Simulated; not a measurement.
The starting structures come from a database of crystals and need not be the phases stable at ambient conditions.

Given:

```
CELL_PARAMETERS angstrom
      5.17526     0.00000     0.00000
      0.00000     7.31892     0.00000
      0.00000     3.65946     3.65946
ATOMIC_POSITIONS crystal
  Sn 0.50000 0.00000 0.50000
  Sn 0.00000 0.50000 0.00000
  Sn 0.50000 0.50000 0.50000
  Sn 0.00000 0.00000 0.00000
  O  0.16110 0.66110 0.50000
  O  0.83890 0.33890 0.50000
  O  0.66110 0.83890 0.00000
  O  0.33890 0.16110 0.00000
  O  0.83890 0.16110 0.17780
  O  0.16110 0.83890 0.82220
  O  0.33890 0.33890 0.32220
  O  0.66110 0.66110 0.67780
```

Space group of this cell: Pa-3. The cell is taken as given; by r2SCAN its mean pressure is -9.0 GPa.

Level of theory: r2SCAN (plane waves, PAW).

The current runs along the normal of the first two printed vectors; no spin-orbit coupling. Scaled by the factor s: the length along the current (ions clamped). The meshes follow the cell: 6×6×8 and 6×4 across at s = 0.97, 8×8×8 and 6×4 across at s = 1.00, 6×6×8 and 6×4 across at s = 1.03.

| s | mean pressure (GPa) | slowest mid-gap decay constant κ (1/Å) |
|---|---|---|
| 0.97 | -2.7 | 0.133 |
| 1.00 | -9.0 | 0.114 |
| 1.03 | -14.0 | ? |

**Question.** Take the slope of the slowest mid-gap decay constant κ against ln s from the two given rows, extrapolate to s = 1.03, and say what the run there gives.

**Answer.** Slope = (0.133 − 0.114) / ln 0.97 = -0.624 1/Å. The line gives 0.114 + (-0.624) × ln 1.03 = 0.096 1/Å. The run gives 0.096 1/Å, as the line does.
